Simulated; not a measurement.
**PBE against r2SCAN: Mo2N, pressure 15 GPa**

Consider Mo$_{2}$N in the anti-anatase structure (space group I4_1/amd, No. 141; a = 4.254 Å, c = 8.028 Å).

(Cell as relaxed with PBE.)

Levels (PAW, earlier PAW set): PBE (420 eV, spin-orbit coupling left out); r2SCAN (500 eV, no SOC).

Each level relaxes its own structure.

```json
[
 {"base": "volume per atom", "PBE": "12.10 Å³", "r2SCAN": "11.96 Å³"},
 {"base": "lattice parameter a", "PBE": "4.254 Å", "r2SCAN": "4.255 Å"},
 {"base": "band gap", "PBE": "zero", "r2SCAN": "zero"}
]
```

Modification: cell and atoms relaxed at a pressure of 15 GPa.

```csv
quantity,PBE,r2SCAN
lattice parameter a,4.201 Å,___
c/a ratio,1.871,___
band gap,zero,___
```

Given the PBE results, estimate those of r2SCAN.


- lattice parameter a, r2SCAN: 4.203 Å
- c/a ratio, r2SCAN: 1.851
- band gap, r2SCAN: zero

PBE's lattice parameter a lies 0.002 Å below r2SCAN's (0.1 %); PBE's c/a ratio lies 0.020 above r2SCAN's; the two agree on the band gap. Neither level is exact; r2SCAN is the comparison here, not a measurement.

Load acts through the strain it causes; cell and atoms are relaxed under it. No phonon test of stability was made. No other phases were tried under pressure. The final runs are not spin-polarised.
